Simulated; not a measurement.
End structure of the (100) surface of diamond, unpaired: 0 pairs of surface atoms bonded, no caps (bottom of the slab: unlike the top, surface atoms bonded in pairs with one H on each, free):

```
CELL_PARAMETERS angstrom
      5.05093     0.00000     0.00000
      0.00000     2.52547     0.00000
      0.00000     0.00000    27.00000
ATOMIC_POSITIONS crystal
  C  0.33944 0.00007 0.34185
  C  0.66080 0.00004 0.34181
  C  0.26788 0.50009 0.37187
  C  0.73220 0.50008 0.37184
  C  0.49994 0.50008 0.40863
  C  0.99998 0.50002 0.40195
  C  0.49997 0.00006 0.44022
  C  0.99999 0.00008 0.43644
  C  0.75180 0.00002 0.47148
  C  0.24820 0.00001 0.47149
  C  0.75000 0.50000 0.50455
  C  0.25000 0.50000 0.50455
  C  0.00000 0.50000 0.53762
  C  0.50000 0.50000 0.53762
  C  0.00000 0.99999 0.57065
  C  0.50000 0.99999 0.57064
  C  0.24996 0.00000 0.60384
  C  0.75003 0.00000 0.60384
  C  0.25005 0.50000 0.63652
  C  0.74995 0.50000 0.63652
  C  0.50000 0.50000 0.67089
  C  0.00000 0.50000 0.67087
  C  0.49999 0.00000 0.70002
  C  0.00001 0.00000 0.70000
  H  0.25441 0.00001 0.30433
  H  0.74588 0.99996 0.30430
```

Slab: 26 atoms, 11.0 Å thick at the start with caps and adatoms (thin: gaps and levels are the slab's own); k 5x9x1, smearing 0.025 eV, dipole-corrected; single point; on the structure that PBE left under its start's symmetry; no spin (in PBE a spin-polarised start ends 0.13 eV a cell lower), no spin-orbit, no U. The slab shows no gap on its mesh. In PBE it lies 1.48 eV a 1x1 cell over the lowest computed structure of the same composition (1 pair of surface atoms bonded, no caps, spin-polarised start).

Question: What work function of the top face does r2SCAN, at the PBE geometry give?

Answer: 7.51 eV
